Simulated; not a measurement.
InP under load (space group F-43m), PBEsol with spin-orbit coupling, rigid bands run with an electronic-structure code. Condition of this run: hydrostatic pressure 5 GPa with spin-orbit coupling (the target of the relaxation). Band gap 0.89 eV, N_c = 5.51e17 cm⁻³ and N_v = 2.14e19 cm⁻³ at 300 K, conductivity masses of 0.0810 mₑ (electrons) and 0.515 mₑ (holes). Take k_BT = 0.02585 eV.

Problem. A film of it is 8 nm thick. Estimate the confinement energies in an infinite well.

Solution. ħ²π²/(2m t²) = 0.376 eV·nm²/(m/mₑ × t²) gives 72.5 meV for electrons and 11.4 meV for holes, so the gap would widen to about 0.97 eV. Finite barriers and nonparabolic bands lower this, and with several valleys or bands the heaviest mass along the normal sets the lowest level, not this average.

Problem. What thermal injection velocity √(2k_BT/πm) limits a ballistic channel?

Solution. 1.89e7 cm/s for electrons and 7.50e6 cm/s for holes, a ratio of √(m_h/m_e) = 2.52, for dilute carriers.

Problem. Find the intrinsic carrier density and the intrinsic Fermi level.

Solution. n_i = √(N_c N_v) exp(−E_g/2k_BT) = 3.43e18 × exp(−17.21) = 1.1e11 cm⁻³. The level lies (k_BT/2) ln(N_v/N_c) = 47 meV from mid-gap (positive towards the conduction band). Each 0.1 eV added to the gap lowers n_i by a factor of 6.9.

Rigid bands with the computed gap; masses take one relaxation time for all states.
